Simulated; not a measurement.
# VO2: response to strain

The reference is VO$_{2}$ in the rutile structure (space group P4_2/mnm, No. 136; ferromagnetic).

```
CELL_PARAMETERS angstrom
      4.53638     0.00000     0.00000
      0.00000     4.53638     0.00000
      0.00000     0.00000     2.80188
ATOMIC_POSITIONS crystal
  V  0.50000 0.50000 0.00000
  V  0.00000 0.00000 0.50000
  O  0.70107 0.70107 0.50000
  O  0.29893 0.29893 0.50000
  O  0.79893 0.20107 0.00000
  O  0.20107 0.79893 0.00000
```

Cartesian axes are those of the cell as printed.

Strains are applied to the cell and any free atomic positions relax; under biaxial strain the out-of-plane vector relaxes too.

Method: PBEsol, PAW, cutoff 420 eV, no spin-orbit coupling.

Notes on the quantities. pressure: mean of the normal stresses, compression positive.

```tsv
case	pressure	largest site moment	shortest interatomic distance	space group
base	0.0 GPa	0.79 μB	3.599 bohr	P4_2/mnm (No. 136)
biaxial strain +0.57 %, plane normal [001], relaxed out of plane	-1.7 GPa	0.78 μB	3.600 bohr	P4_2/mnm (No. 136)
biaxial strain +3.15 %, plane normal [001], relaxed out of plane	-8.2 GPa	0.72 μB	3.602 bohr	P4_2/mnm (No. 136)
isotropic strain −0.90 %	7.2 GPa	0.76 μB	3.575 bohr	P4_2/mnm (No. 136)
uniaxial strain ε_xx = +1.55 %	-3.6 GPa	0.80 μB	3.607 bohr	Pnnm (No. 58)
```

The magnetic state is the one reached from the starting moments; the real material's order can differ, and small cells can't hold many antiferromagnetic ones. Without a gap, meshes like the base's 8×8×13 leave anisotropic stresses uncertain by several tenths of a GPa, and small strain energies with them. No phonon test of stability was made. No Hubbard U is applied, and correlation can decide whether such a compound is a metal. The base started in P2_1/c and relaxed to P4_2/mnm at this level.
